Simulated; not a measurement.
For rock-salt LaN, PBE+SOC (PAW) gives:

```
Quantity             Result
------------------  -------
lattice constant a  5.310 Å
bulk modulus B0     121 GPa
```

Task: What does r²SCAN+SOC (plane waves, PAW) give for the same quantities?

Result: 
- lattice constant a: 5.305 Å (falls by 0.1 %)
- bulk modulus: 130 GPa (grows by 7.4 %)

Changes are worked out from the printed values.

Unless a cell is named, each level is at its own relaxed cell (PBE+SOC 18.71, r²SCAN+SOC 18.66 Å³/atom).

The program's density-functional and Hartree–Fock values are scalar-relativistic unless marked +SOC, with PAW data made under PBE.
